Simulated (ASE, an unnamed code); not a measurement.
A thermal frame of Al2Pt, cell Al64Pt32, held well above this temperature first, at a temperature that wasn't checked against the liquidus, so perhaps supercooled [in the CHGNet run: it was liquid; mean temperature 1722 K (target 1810 K); density 7.52 g/cm³, volume +7 % from the start crystal's], from MD with the machine-learned potential CHGNet 0.3.0 in ASE at 1810 K. Calculation: PBE (plane waves, PAW; the unnamed code).

* **plane-wave cutoff**: 420 eV
* **k-points**: one point, (1/4, 1/4, 1/4)
* **Fermi-Dirac width**: 0.156 eV
* **spin**: not polarised; no spin-orbit coupling

A check of the k-sampling: on the last frame of the same run a denser mesh moved the PBE forces by 0.042 eV/Å rms, the static pressure by -0.04 GPa and the free energy by -5 meV/atom.

```
CELL_PARAMETERS angstrom
     12.07240     0.00000     0.00000
      0.00000    12.07240     0.00000
      0.00000     0.00000    12.07240
ATOMIC_POSITIONS crystal
  Al 0.42247 0.67149 0.40059
  Al 0.20321 0.08630 0.56515
  Pt 0.10984 0.99777 0.98125
  Al 0.24412 0.14375 0.99351
  Al 0.15883 0.68312 0.99004
  Pt 0.96777 0.35596 0.36878
  Al 0.27027 0.39206 0.06963
  Al 0.87918 0.29004 0.99822
  Pt 0.38062 0.01834 0.10940
  Al 0.32186 0.25462 0.23263
  Al 0.11415 0.25380 0.26291
  Pt 0.31792 0.23238 0.83123
  Al 0.47335 0.43972 0.98872
  Al 0.17311 0.07895 0.78582
  Pt 0.09268 0.03508 0.40868
  Al 0.00138 0.18529 0.52153
  Al 0.03342 0.15413 0.05960
  Pt 0.06538 0.24049 0.70838
  Al 0.37484 0.22158 0.63308
  Al 0.11209 0.31525 0.89506
  Pt 0.23086 0.90450 0.65766
  Al 0.63151 0.97946 0.75829
  Al 0.70854 0.12095 0.96497
  Pt 0.38392 0.16428 0.43358
  Al 0.13067 0.99535 0.19503
  Al 0.16612 0.36893 0.48725
  Pt 0.98694 0.59857 0.07043
  Al 0.92562 0.77566 0.97276
  Al 0.08863 0.83478 0.83939
  Pt 0.06269 0.82125 0.13332
  Al 0.67600 0.35240 0.01738
  Al 0.15618 0.66559 0.23556
  Pt 0.22690 0.43516 0.27245
  Al 0.39831 0.39212 0.42756
  Al 0.70385 0.65986 0.50254
  Pt 0.03212 0.63313 0.83184
  Al 0.50184 0.73590 0.03662
  Al 0.33980 0.56960 0.58599
  Pt 0.97318 0.76587 0.51261
  Al 0.91398 0.76378 0.30602
  Al 0.43793 0.84467 0.63296
  Pt 0.91250 0.80525 0.75524
  Al 0.29577 0.80269 0.11048
  Al 0.11131 0.72300 0.65635
  Pt 0.13105 0.52114 0.62223
  Al 0.42191 0.64276 0.84797
  Al 0.45874 0.07995 0.85449
  Pt 0.22834 0.74750 0.48403
  Al 0.57783 0.43266 0.53043
  Al 0.63231 0.17960 0.77063
  Pt 0.53207 0.81737 0.85549
  Al 0.55043 0.21730 0.33890
  Al 0.39714 0.52283 0.24246
  Pt 0.47890 0.31787 0.14971
  Al 0.89574 0.99064 0.91080
  Al 0.04970 0.41994 0.14796
  Pt 0.72688 0.08760 0.25289
  Al 0.82052 0.28084 0.59959
  Al 0.05977 0.59234 0.41396
  Pt 0.76939 0.37962 0.83842
  Al 0.61484 0.43776 0.31011
  Al 0.68066 0.56300 0.83525
  Pt 0.50958 0.07582 0.64884
  Al 0.86988 0.18816 0.81349
  Al 0.93705 0.58507 0.59194
  Pt 0.53674 0.24785 0.93553
  Al 0.97427 0.44003 0.74890
  Al 0.99309 0.94739 0.59467
  Pt 0.79485 0.08883 0.62696
  Al 0.84308 0.47485 0.17914
  Al 0.86482 0.52484 0.92652
  Pt 0.72490 0.26067 0.40230
  Al 0.58879 0.04434 0.47378
  Al 0.31592 0.95704 0.42867
  Pt 0.32816 0.60394 0.02501
  Al 0.57380 0.64321 0.22352
  Al 0.49776 0.02661 0.26254
  Pt 0.47526 0.80779 0.22799
  Al 0.88335 0.01391 0.13725
  Al 0.73353 0.71474 0.07701
  Pt 0.77547 0.61313 0.28444
  Al 0.67547 0.86054 0.28018
  Al 0.33644 0.91884 0.91758
  Pt 0.74855 0.90206 0.03726
  Al 0.56355 0.95066 0.00766
  Al 0.73475 0.90469 0.59895
  Pt 0.50634 0.52018 0.68673
  Al 0.82305 0.47899 0.42145
  Al 0.87559 0.23003 0.20221
  Pt 0.65496 0.74161 0.66382
  Al 0.12173 0.84909 0.34663
  Al 0.83437 0.07076 0.42550
  Pt 0.76811 0.46698 0.63935
  Al 0.26167 0.49228 0.82435
  Al 0.71676 0.82597 0.84697
  Pt 0.54915 0.82491 0.45467
```

Task: Give the forces on all atoms (eV/Å), the static pressure (no kinetic part).

Result: 
```
atom              Fx Fy Fz
----  --------------------
Al1     -0.681 0.800 0.436
Al2     -0.059 0.812 0.366
Pt3    0.142 -2.226 -1.294
Al4      1.374 0.172 1.296
Al5   -1.550 -0.044 -0.594
Pt6    0.803 -0.934 -0.412
Al7    -0.228 0.176 -0.776
Al8      0.250 0.553 0.087
Pt9   -1.302 -0.804 -1.366
Al10   -0.083 -2.258 1.385
Al11   -0.537 -1.881 0.506
Pt12   -0.449 1.226 -0.297
Al13   -0.156 1.145 -0.855
Al14    0.053 -0.561 0.218
Pt15   -0.812 0.820 -0.759
Al16    0.264 0.429 -0.588
Al17    -0.545 1.917 0.702
Pt18   -0.084 0.503 -0.342
Al19    -0.283 1.157 0.152
Al20     0.445 0.148 0.476
Pt21     0.015 0.236 1.092
Al22    0.145 -0.260 0.786
Al23    0.065 -0.291 0.939
Pt24   -0.491 -0.479 0.485
Al25     0.799 1.822 0.216
Al26   -0.505 0.071 -0.172
Pt27    -0.952 0.015 0.883
Al28   -0.411 -0.355 0.082
Al29    1.628 1.855 -0.137
Pt30   -0.266 -0.956 0.629
Al31     0.684 0.749 1.799
Al32   0.235 -1.541 -0.394
Pt33    -1.572 0.184 0.850
Al34  -0.882 -0.599 -0.286
Al35   0.528 -0.878 -1.921
Pt36    0.763 -1.446 0.239
Al37    0.063 -1.038 0.363
Al38    -0.688 0.034 0.134
Pt39   -0.738 0.276 -1.319
Al40   0.020 -0.114 -0.485
Al41     0.026 0.081 0.264
Pt42   -1.489 1.367 -0.828
Al43     0.043 0.935 0.589
Al44    0.783 0.281 -0.050
Pt45    0.723 -0.384 0.584
Al46   0.722 -0.207 -0.985
Al47    -1.096 0.145 0.177
Pt48   1.272 -0.663 -0.465
Al49   1.345 -0.582 -0.390
Al50    1.017 2.469 -0.982
Pt51   -3.620 0.196 -1.076
Al52   -0.535 1.019 -1.248
Al53   0.774 -0.082 -1.263
Pt54     1.780 1.043 0.342
Al55    0.693 0.057 -1.030
Al56    0.260 0.368 -0.358
Pt57   -0.547 -1.338 0.391
Al58   -0.298 1.268 -0.243
Al59    0.648 -0.591 0.188
Pt60    0.528 -1.680 0.019
Al61  -0.094 -0.281 -0.678
Al62   -1.872 1.190 -1.039
Pt63   -1.594 0.158 -0.744
Al64   0.896 -0.500 -1.418
Al65   -1.148 -0.066 0.779
Pt66  -0.683 -0.343 -0.232
Al67   0.076 -0.934 -0.153
Al68    -0.009 0.610 0.359
Pt69    0.275 -0.407 0.618
Al70   0.369 -1.626 -1.295
Al71     1.150 1.178 0.957
Pt72     1.622 1.633 0.472
Al73   0.571 -0.425 -0.933
Al74   0.102 -0.767 -0.015
Pt75    1.613 -1.404 0.485
Al76   1.358 -1.042 -0.034
Al77    0.273 -0.472 0.455
Pt78    -1.100 1.956 0.502
Al79    0.502 -0.494 0.947
Al80   -0.041 -2.429 0.697
Pt81    -2.282 2.584 0.695
Al82    0.606 0.482 -0.215
Al83  -0.703 -0.618 -0.128
Pt84     1.298 1.521 0.286
Al85    -1.765 0.893 0.854
Al86   1.295 -1.479 -1.818
Pt87     0.056 0.715 1.685
Al88   -0.578 -0.805 1.155
Al89    -0.297 0.461 1.286
Pt90   -1.494 -0.286 1.783
Al91   -0.433 -0.742 0.664
Al92   0.301 -0.282 -0.570
Pt93   -0.419 1.803 -1.528
Al94  -0.678 -0.380 -0.315
Al95    4.033 -1.862 0.563
Pt96     0.769 0.322 0.111
```
- static pressure (no kinetic part): 0.00 GPa
